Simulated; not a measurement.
# Energy of ZrSi (space group No. 191) less that of ZrSi (space group No. 63), by level of theory

The No. 191 cell is hypothetical: ZrSi set in the CoSn structure type. The No. 63 cell has the CrB type. No measured value is used here.

**Question.** Put these levels in order of the energy of ZrSi (space group No. 191) less that of ZrSi (space group No. 63) that they give for ZrSi, smallest first: PBE, PBE-D3(BJ), PBEsol.

**Answer.** PBE (820 meV/atom), PBEsol (889 meV/atom), PBE-D3(BJ) (939 meV/atom)

PBE-D3(BJ): a distance lies near a switch of the dispersion term, which can move the cell. Each level is taken at its own relaxed cell. The program's density-functional and Hartree–Fock values are scalar-relativistic unless marked +SOC, with PAW data made under PBE.
